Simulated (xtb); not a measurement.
xtb 6.7.1, GFN1-xTB: Ca(NMe2)(amdMe)(NH3)2 (CC1[N](C)[Ca](<-[NH3])(<-[NH3])([N](C)C)<-[N]=1C), 33 atoms. The geometry is a generated start, not checked to be a minimum at this level.

```
Quantity                  Result
-----------------  -------------
run flags                 --grad
method                  GFN1-xTB
--acc                1 (default)
--etemp (K)        300 (default)
basis functions               96
valence electrons             72
```

One run each on 1 thread. Values of broydamp tried: 0.02, 0.05, 0.1, 0.2, 0.4 (default), 0.6, 0.8, 1.

Which value of broydamp needs the fewest SCC iterations, and what happens away from it?

Fewest SCC iterations, within one of each other: 0.2 with 13, 0.4 (default) with 12. The count rises to 23 at 0.02. All converge to one solution.

| broydamp | SCC iterations | end |
|---|---|---|
| 0.02 | 23 | same solution |
| 0.05 | 19 | same solution |
| 0.1 | 17 | same solution |
| 0.2 | 13 | same solution |
| 0.4 (default) | 12 | same solution |
| 0.6 | 15 | same solution |
| 0.8 | 16 | same solution |
| 1 | 16 | same solution |
